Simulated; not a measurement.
YN (Fm-3m), the program with r2SCAN with spin-orbit coupling, rigid bands: Condition of this run: hydrostatic pressure -2 GPa (the target of the relaxation). band gap 0.58 eV, N_c = 1.36e19 cm⁻³ and N_v = 2.43e19 cm⁻³ at 300 K, conductivity masses of 0.232 mₑ (electrons) and 0.594 mₑ (holes). Take k_BT = 0.02585 eV.

Task: Find the intrinsic carrier density and the intrinsic Fermi level.

Result: n_i = √(N_c N_v) exp(−E_g/2k_BT) = 1.82e19 × exp(−11.22) = 2.4e14 cm⁻³. The level lies (k_BT/2) ln(N_v/N_c) = 8 meV from mid-gap (positive towards the conduction band). Each 0.1 eV added to the gap lowers n_i by a factor of 6.9.

Task: What thermal injection velocity √(2k_BT/πm) limits a ballistic channel?

Result: 1.12e7 cm/s for electrons and 6.98e6 cm/s for holes, a ratio of √(m_h/m_e) = 1.60, for dilute carriers.

Task: What built-in voltage has an abrupt junction with N_A = 1e17 and N_D = 1e18 cm⁻³, all dopants ionised?

Result: V_bi = E_g/e − (k_BT/e) ln(N_c N_v/(N_A N_D)) = 0.58 − 0.02585 × 8.10 = 0.37 V. It follows the computed gap one for one.

Rigid, parabolic bands with the computed gap; masses take one relaxation time for all states.
